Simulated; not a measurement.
Base system: PtSe₂ in the CdI2 type structure (space group P-3m1, No. 164; a = 3.7307 Å, c = 5.2561 Å; layered, stacked along the Cartesian z axis).

Level of theory: r2SCAN+rVV10 (PAW; 500 eV plane waves; no SOC).

Free-standing slabs (3 atom(s) a layer) normal to the stacking axis with 15 Å of vacuum; in-plane cell relaxed.

One change was made to it. Results:

```csv
quantity,base,after
excess energy per area of both faces (slab less bulk energy over the cell's area: twice a surface energy) (uncertain by up to 0.04 J/m²),–,0.36 J/m²
shortest interatomic distance,2.515 Å,2.506 Å
band gap,zero,1.57 eV
```

**Question.** Which of these changes matches the shifts?
A) 1 layer
B) 2 layers
C) 3 layers

**Answer.** A, 1 layer. For comparison, the band gap in the other runs: 3 layers gives 0.45 eV; 2 layers gives 0.66 eV.

Slab and bulk use different k-meshes, which limits the precision of the excess energy. Spin-orbit coupling, missing from the scalar runs, can matter with Pt. Whether these cells are dynamically stable was not tested. The final runs are not spin-polarised. Bulk PtSe2 is a semimetal in experiment too, so its zero gap is expected; the sizes of the slabs' gaps depend on the functional.
